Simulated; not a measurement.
A structure of fcc Pt (1 1 1) on corundum (0 0 1) (film strained to the substrate, faces as cut) off equilibrium:

```yaml
crystal:
  lattice:
    - [4.80875, 0.00000, 0.00266]
    - [-2.40438, 4.16450, -0.00137]
    - [-1.38891, -0.34729, 24.54609]
  atoms:
    - { symbol: Al, position: [0.04838, 0.01488, 0.13340] }
    - { symbol: Al, position: [0.69588, 0.34392, 0.07292] }
    - { symbol: Al, position: [0.37828, 0.68075, 0.12218] }
    - { symbol: Al, position: [0.73859, 0.35300, 0.20948] }
    - { symbol: O, position: [0.71060, 0.99901, 0.08700] }
    - { symbol: O, position: [0.34418, 0.33468, 0.08698] }
    - { symbol: O, position: [0.70490, 0.68408, 0.17440] }
    - { symbol: O, position: [0.39384, 0.99419, 0.17445] }
    - { symbol: O, position: [0.08379, 0.37344, 0.17442] }
    - { symbol: O, position: [0.04644, 0.70123, 0.08699] }
    - { symbol: Al, position: [0.77360, 0.36130, 0.31881] }
    - { symbol: Al, position: [0.41133, 0.68750, 0.22930] }
    - { symbol: Al, position: [0.10013, 0.02621, 0.29779] }
    - { symbol: Al, position: [0.46272, 0.70064, 0.38727] }
    - { symbol: O, position: [0.45045, 0.35784, 0.26384] }
    - { symbol: O, position: [0.06209, 0.66214, 0.26386] }
    - { symbol: O, position: [0.42327, 0.02984, 0.35261] }
    - { symbol: O, position: [0.11908, 0.33723, 0.35265] }
    - { symbol: O, position: [0.81160, 0.72564, 0.35264] }
    - { symbol: O, position: [0.75488, 0.05059, 0.26386] }
    - { symbol: Al, position: [0.49861, 0.71197, 0.49441] }
    - { symbol: Al, position: [0.13604, 0.03613, 0.40719] }
    - { symbol: Al, position: [0.82814, 0.37742, 0.48316] }
    - { symbol: Al, position: [0.18148, 0.05018, 0.54441] }
    - { symbol: O, position: [0.17027, 0.70543, 0.44200] }
    - { symbol: O, position: [0.79095, 0.01690, 0.44206] }
    - { symbol: O, position: [0.16657, 0.39463, 0.52959] }
    - { symbol: O, position: [0.83131, 0.69267, 0.52956] }
    - { symbol: O, position: [0.53277, 0.05890, 0.52967] }
    - { symbol: O, position: [0.48143, 0.39608, 0.44206] }
    - { symbol: Pt, position: [0.80469, 0.54627, 0.66754] }
    - { symbol: Pt, position: [0.47056, 0.87927, 0.66696] }
    - { symbol: Pt, position: [0.13752, 0.21010, 0.66403] }
    - { symbol: Pt, position: [0.16928, 0.55724, 0.76003] }
    - { symbol: Pt, position: [0.83750, 0.89434, 0.76009] }
    - { symbol: Pt, position: [0.50032, 0.22529, 0.76015] }
    - { symbol: Pt, position: [0.53255, 0.56698, 0.85506] }
    - { symbol: Pt, position: [0.19660, 0.89879, 0.85508] }
    - { symbol: Pt, position: [0.86451, 0.23471, 0.85507] }
    - { symbol: Pt, position: [0.88851, 0.56756, 0.95053] }
    - { symbol: Pt, position: [0.55604, 0.90311, 0.94822] }
    - { symbol: Pt, position: [0.22361, 0.23624, 0.94809] }
```

Level of theory: PBE (plane waves to 420 eV, PAW). No spin–orbit coupling; the runs are not spin-polarised. Its k-point mesh 6×6×1, Fermi–Dirac width 0.05 eV.

Question: What forces act on the atoms (eV/Å, in the order given), and what is the pressure?

Answer: 
```tsv
atom	Fx	Fy	Fz
Al1	-0.004	-0.008	0.397
Al2	0.030	0.021	-0.052
Al3	-0.004	0.022	0.451
Al4	0.002	0.009	0.221
O5	-0.177	0.131	-0.458
O6	0.205	-0.009	-0.479
O7	-0.056	0.110	-0.099
O8	-0.062	-0.094	-0.103
O9	0.126	-0.007	-0.101
O10	-0.078	-0.218	-0.416
Al11	-0.003	0.008	-0.013
Al12	0.002	0.004	0.110
Al13	0.000	0.008	0.035
Al14	-0.001	0.005	-0.093
O15	-0.037	0.023	-0.058
O16	0.037	0.032	-0.056
O17	0.034	-0.004	0.053
O18	-0.007	0.045	0.047
O19	-0.026	-0.020	0.052
O20	0.006	-0.035	-0.060
Al21	-0.013	0.029	-0.422
Al22	-0.004	0.008	-0.211
Al23	-0.007	-0.005	-0.361
Al24	-0.009	0.012	0.091
O25	0.047	-0.088	0.104
O26	-0.105	0.011	0.101
O27	0.142	-0.189	0.367
O28	0.071	0.158	0.436
O29	-0.237	-0.106	0.406
O30	0.058	0.089	0.098
Pt31	0.019	-0.011	-0.556
Pt32	0.056	0.015	-0.467
Pt33	-0.001	0.058	-0.332
Pt34	-0.017	0.021	0.404
Pt35	-0.023	-0.051	0.393
Pt36	0.059	0.008	0.325
Pt37	-0.039	-0.009	-0.375
Pt38	-0.002	0.012	-0.343
Pt39	0.020	-0.020	-0.388
Pt40	0.007	0.036	0.351
Pt41	0.042	-0.013	0.477
Pt42	-0.051	0.010	0.528
```

Pressure: 0.27 GPa.
